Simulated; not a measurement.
The reference is KBr in the rock salt structure (space group Fm-3m, No. 225; a = 6.549 Å). Axes: x, y, z lie along the cube axes.

Calculations: plane-wave PAW DFT at the PBEsol level (unnamed code 420 eV), scalar-relativistic without spin-orbit coupling.

Before the change:

The valley order comes out as Γ 4.34 eV; X along ⟨100⟩ 5.72 eV.

One thing is altered: compressive biaxial strain of 1.50 % in the plane normal to [001], as in epitaxy on a mismatched substrate; the out-of-plane cell vector and the atoms relax.

How does this affect the valley order and in-plane stress?

The valley order (the lowest conduction-band minima on the path, energy above the VBM, named in the base's zone) becomes Γ 4.40 eV; X along [100] 5.67 eV; X along [001] 5.69 eV (base: Γ 4.34 eV; X along ⟨100⟩ 5.72 eV); the mean in-plane stress (compression positive) is +0.7 GPa.

The levels and masses belong to the bands next to the band gap. No phonon test of stability was made.
